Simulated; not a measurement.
Step 1 of the relaxation of Ru vacancy + In on the Ru site in hcp Ru, charge 0: positions (Å) and forces (eV/Å). Method: PBE, PAW (plane waves to 420 eV). 4×4×4 shifted k-points, no spin polarisation. The relaxation began from host sites. No random moves were made, so the site's symmetry is held.

```
47
Lattice="8.1642 0.0000 0.0000 0.0000 9.4272 0.0000 0.0000 0.0000 8.5861" Properties=species:S:1:pos:R:3:forces:R:3 pbc="T T T"
Ru     0.0000     3.1429     3.2198   -0.6204   -0.6918    1.1464
Ru     1.3607     0.7861     3.2198   -0.3224    0.3404    0.1361
In     1.3607     3.9275     1.0733   -0.5788   -0.8916    0.0000
Ru     0.0000     1.5707     5.3663    0.0740   -0.0289    0.0000
Ru     0.0000     3.1429     7.5128   -0.6204   -0.6918   -1.1464
Ru     1.3607     0.7861     7.5128   -0.3224    0.3404   -0.1361
Ru     1.3607     3.9275     5.3663   -0.0555   -0.0811    0.0000
Ru     0.0000     6.2843     1.0733   -0.6765    0.8951    0.0000
Ru     0.0000     7.8565     3.2198   -0.0619    0.1931   -0.0379
Ru     1.3607     5.4997     3.2198    0.0480    0.4948    1.2488
Ru     1.3607     8.6411     1.0733   -0.0862    0.0560    0.0000
Ru     0.0000     6.2843     5.3663   -0.0459    0.0372    0.0000
Ru     0.0000     7.8565     7.5128   -0.0619    0.1931    0.0379
Ru     1.3607     5.4997     7.5128    0.0480    0.4948   -1.2488
Ru     1.3607     8.6411     5.3663    0.0339    0.1744    0.0000
Ru     2.7214     1.5707     1.0733    0.7515   -1.1556    0.0000
Ru     2.7214     3.1429     3.2198    0.2082   -0.3905    1.2109
Ru     4.0821     0.7861     3.2198    0.0378   -0.1344    0.0201
Ru     4.0821     3.9275     1.0733    1.3582    0.1474    0.0000
Ru     2.7214     1.5707     5.3663   -0.0643   -0.0981    0.0000
Ru     2.7214     3.1429     7.5128    0.2082   -0.3905   -1.2109
Ru     4.0821     0.7861     7.5128    0.0378   -0.1344   -0.0201
Ru     4.0821     3.9275     5.3663    0.0529   -0.0638    0.0000
Ru     2.7214     6.2843     1.0733    0.5209    1.2873    0.0000
Ru     2.7214     7.8565     3.2198    0.0237   -0.0297   -0.0156
Ru     4.0821     5.4997     3.2198   -0.0370    0.0558    0.1228
Ru     4.0821     8.6411     1.0733   -0.2927    0.1267    0.0000
Ru     2.7214     6.2843     5.3663   -0.0083    0.0479    0.0000
Ru     2.7214     7.8565     7.5128    0.0237   -0.0297    0.0156
Ru     4.0821     5.4997     7.5128   -0.0370    0.0558   -0.1228
Ru     4.0821     8.6411     5.3663   -0.0384    0.0521    0.0000
Ru     5.4428     1.5707     1.0733   -0.2819   -0.1665    0.0000
Ru     5.4428     3.1429     3.2198    0.1899   -0.0824    0.0081
Ru     6.8035     0.7861     3.2198    0.3889    0.1745   -0.0072
Ru     6.8035     3.9275     1.0733   -1.2929   -0.0773    0.0000
Ru     5.4428     1.5707     5.3663    0.0209    0.0122    0.0000
Ru     5.4428     3.1429     7.5128    0.1899   -0.0824   -0.0081
Ru     6.8035     0.7861     7.5128    0.3889    0.1745    0.0072
Ru     6.8035     3.9275     5.3663    0.1754   -0.1169    0.0000
Ru     5.4428     6.2843     1.0733    0.3943    0.0165    0.0000
Ru     5.4428     7.8565     3.2198   -0.0101   -0.0806    0.0391
Ru     6.8035     5.4997     3.2198    0.0360    0.1218    0.1873
Ru     6.8035     8.6411     1.0733    0.2783   -0.1166    0.0000
Ru     5.4428     6.2843     5.3663    0.0434   -0.1162    0.0000
Ru     5.4428     7.8565     7.5128   -0.0101   -0.0806   -0.0391
Ru     6.8035     5.4997     7.5128    0.0360    0.1218   -0.1873
Ru     6.8035     8.6411     5.3663   -0.0431    0.1177    0.0000
```

The cell's energy here lies 0.68 eV above the relaxed end, reached after 6 steps.
